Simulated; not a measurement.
## By hand: surface energy of the TiC(100) slab, the mean of its two faces

Consider the surface energy of the TiC(100) slab, the mean of its two faces. Reaction: 6 TiC (rock salt) → cell A.

A: a slab of TiC (rock salt, Fm-3m) cut along (100), 12 atoms, oblique cell of 3.06 × 4.33 Å (9.4 Å²), symmetry P4/nmm, 10.9 Å thick under 16 Å of vacuum, in-plane vectors held at the crystal's; planes from bottom to top: TiC × 6; all atoms within 0.5 Å of the crystal's sites, so no reconstruction; spin state with PBE: run without spin.

Method: PAW, neutral cells at 0 K with nuclei at rest, on structures from PBE. The program runs with its default PAW set. Other levels take these structures. The lattices are those relaxed with PBE, so at other levels the solids can be strained, which adds to the spread. A dispersion term (D3(BJ), or D4 for r2SCAN) was computed beside these levels and is taken off wherever the name lacks it.

Total energies of the cells in eV, at zero smearing width. They compare only within one column; the weights balance every element.

```json
[
 {"cell": "A: TiC(100) slab", "atoms": "12", "weight": "+1", "PBE": "-16511.72601", "PBE+D3(BJ)": "-16516.16259"},
 {"cell": "TiC (rock salt)", "atoms": "2", "weight": "−6", "PBE": "-2752.27200", "PBE+D3(BJ)": "-2753.16211"}
]
```

PBE: (-16511.72601) − 6 × (-2752.27200) = 1.9060 eV; dividing by 2 × 9.387 Å² and converting at 16.022 J/m² per eV/Å² gives 1.63 J/m².

PBE+D3(BJ): (-16516.16259) − 6 × (-2753.16211) = 2.8101 eV; dividing by 2 × 9.387 Å² and converting at 16.022 J/m² per eV/Å² gives 2.40 J/m².
